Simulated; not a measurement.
Consider InCuS2 in the chalcopyrite structure (space group I-42d, No. 122; a = 5.5770 Å, c = 11.2344 Å). Axes: x, y, z lie along a, b, c of the conventional cell.

(Cell as relaxed with PBE.)

Levels (PAW): PBE (420 eV, scalar-relativistic without spin-orbit coupling); PBEsol (420 eV, no spin-orbit coupling).

Each level relaxes its own structure.

| base | PBE | PBEsol |
|---|---|---|
| volume per atom | 21.84 Å³ | 20.75 Å³ |
| lattice parameter a | 5.577 Å | 5.483 Å |
| band gap | zero | zero |

One thing is altered: the symmetric strain tensor [0.0089 -0.0168 -0.0107; -0.0168 0.0167 -0.0037; -0.0107 -0.0037 -0.0014], atoms relaxed at fixed cell.

| quantity | PBE | PBEsol |
|---|---|---|
| energy relative to the base (free energy F) | +6.8 meV/atom | +7.1 meV/atom |
| pressure (mean of the normal stresses, compression positive) | -1.5 GPa | -1.7 GPa |
| largest internal atomic displacement | 0.028 Å | 0.028 Å |
| valley order (the lowest conduction-band minima on the path, energy above the VBM, named in the base's zone) | Γ 0.04 eV; X (1/2, 1/2, 0) 0.97 eV; X (0, 0, 1/2) 1.14 eV | Γ 0.04 eV; X (1/2, 1/2, 0) 0.98 eV; X (0, 0, 1/2) 1.18 eV |

PBE's energy relative to the base lies 0.3 meV/atom below PBEsol's; PBE's pressure lies 0.28 GPa above PBEsol's; both order the valleys alike; the two agree on the largest internal atomic displacement. Neither level is exact; PBEsol is the comparison here, not a measurement.

No phonon test of stability was made. The final runs are not spin-polarised. Gaps under 0.05 eV, about the width of the smearing, are given as zero. The zero or small gap of InCuS2 can change with the level of theory.
